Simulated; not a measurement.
A run: C with a change (tensor shear ε_xy = +1.01 %); PBEsol, without spin-orbit coupling.

Input:

Input:
```yaml
crystal:
  lattice:
    - [0.0179466938, 1.7769003759, 1.7769003759]
    - [1.7769003759, 0.0179466938, 1.7769003759]
    - [1.7948470697, 1.7948470697, 0]
  atoms:
    - { symbol: C, position: [0.5, 0.5, 0.5] }
    - { symbol: C, position: [0.75, 0.75, 0.75] }
basis: { ecutwfc: 420, ecutrho_ratio: 4, xc_grid: 2, fft_grid_basis: typed }
kpoints: { mp_grid: { grid: [16, 16, 16] } }
hamiltonian:
  xc: pbesol
  dispersion: none
  pseudopotentials: { kind: paw }
scf: { occupations: { method: fermi_dirac, width: 0.05 }, convergence: { dr2_threshold: 0.0000000002 } }
relax: { f_tol: 0.005, max_steps: 50 }
output: { forces: true, stress: true }
checkpoint: { write: state.ck, write_every: 1000 }
```

Output (explanatory and most iteration lines left out):

```
Relaxation: its limit of steps is 50 (relax.max_steps)
Pseudopotential: C, paw, valence charge 4
Crystal: 2 atoms, lattice volume = 11.220 Å³
Basis set: ecut = 420 eV, 221 PW (Γ), exchange–correlation on 36×36×36 points (8 copies of the dense FFT grid, shifted against one another)
Bands: 8, of which v1, the nominal top of the filled ones, is band 4 counted from 1 (3 counted from 0)
Symmetry: 8 space group operations
Space group: Imma (ITA 74), of the structure as read, at distance tolerance 2.2e-5 Å
k-points: 621 of 4096
Functional: x = pbesol(κ = 0.804, μ = 0.12345679012345678), c = pbesol(β = 0.046)
SCF iter   1: F=—  HF=-493.328502 eV  |F-HF|=—  |Δ(HF+E_count)|=         —  Δρ=5.77e-3  dr2=3.01e-3  ethr=1.77e-3  ⟨swp⟩=4.7  Hψ=32007  notcnv=0
SCF iter   2: F=—  HF=-493.327735 eV  |F-HF|=—  |Δ(HF+E_count)|=   7.67e-4  Δρ=2.32e-3  dr2=4.82e-4  ethr=3.77e-5  ⟨swp⟩=1.0  Hψ=9942  notcnv=0
SCF 1 converged in 6 iterations: F = -493.327644 eV  dr2 = 2.03e-12
relax step   1: F+E_penalty+E_count = -493.32764389 eV  Δ(F+E_penalty+E_count) = +0.000e0 eV  max|allowed force component| = 7.712e-2 eV/Å  Δτ_max = 0.0000 Å  (6 SCF iters, accepted)
Crystal: 2 atoms, lattice volume = 11.220 Å³
SCF iter   1: F=—  HF=-493.327703 eV  |F-HF|=—  |Δ(HF+E_count)|=         —  Δρ=2.01e-4  dr2=2.20e-6  ethr=2.68e-8  ⟨swp⟩=1.0  Hψ=24861  notcnv=0
SCF iter   2: F=—  HF=-493.327703 eV  |F-HF|=—  |Δ(HF+E_count)|=   6.23e-7  Δρ=8.12e-5  dr2=2.95e-7  ethr=2.68e-8  ⟨swp⟩=1.8  Hψ=6464  notcnv=0
SCF 2 converged in 8 iterations: F = -493.327703 eV  dr2 = 4.34e-19
relax step   2: F+E_penalty+E_count = -493.32770284 eV  Δ(F+E_penalty+E_count) = -5.894e-5 eV  max|allowed force component| = 3.877e-2 eV/Å  Δτ_max = 0.0005 Å  (8 SCF iters, accepted)
Crystal: 2 atoms, lattice volume = 11.220 Å³
SCF iter   1: F=—  HF=-493.327724 eV  |F-HF|=—  |Δ(HF+E_count)|=         —  Δρ=2.04e-4  dr2=2.26e-6  ethr=2.81e-7  ⟨swp⟩=2.4  Hψ=17523  notcnv=0
SCF iter   2: F=—  HF=-493.327723 eV  |F-HF|=—  |Δ(HF+E_count)|=   7.34e-7  Δρ=8.20e-5  dr2=3.01e-7  ethr=2.83e-8  ⟨swp⟩=1.0  Hψ=9936  notcnv=0
SCF 3 converged in 8 iterations: F = -493.327723 eV  dr2 = 4.53e-19
relax step   3: F+E_penalty+E_count = -493.32772277 eV  Δ(F+E_penalty+E_count) = -1.994e-5 eV  max|allowed force component| = 3.558e-6 eV/Å  Δτ_max = 0.0005 Å  (8 SCF iters, accepted)
SCF converged after 8 iterations
Free energy (F): -493.327723 eV
Internal energy: -493.327723 eV  (E = F + TS)
E sigma→0 (E₀):  -493.327723 eV
Fermi energy:    15.480315 eV
--- Forces (eV/Å), atoms counted from 1 ---
  atom   1  C      0.00000000    -0.00000000    -0.00000356
  atom   2  C     -0.00000000     0.00000000     0.00000356
--- Stress (GPa, compression-positive) ---
        0.275210     -11.584130       0.000000
      -11.584130       0.275210      -0.000000
        0.000000      -0.000000       0.025816
  P = ⅓ Tr σ = 0.1921 GPa (1.921 kbar)
--- Relaxed structure (3 steps of the walk, 3 accepted, 0 SCFs on fresh bases) ---
  atoms:
    - { symbol: C, position: [0.5002878226096366, 0.5002878226096366, 0.49971217739036333] }
    - { symbol: C, position: [0.7497121773903631, 0.7497121773903631, 0.7502878226096369] }
```

The cells carry an imposed strain or load. No phonon test of stability was made. The cell was made from C in the diamond structure (space group Fd-3m, No. 227) by this change: tensor shear ε_xy = +1.01 %.
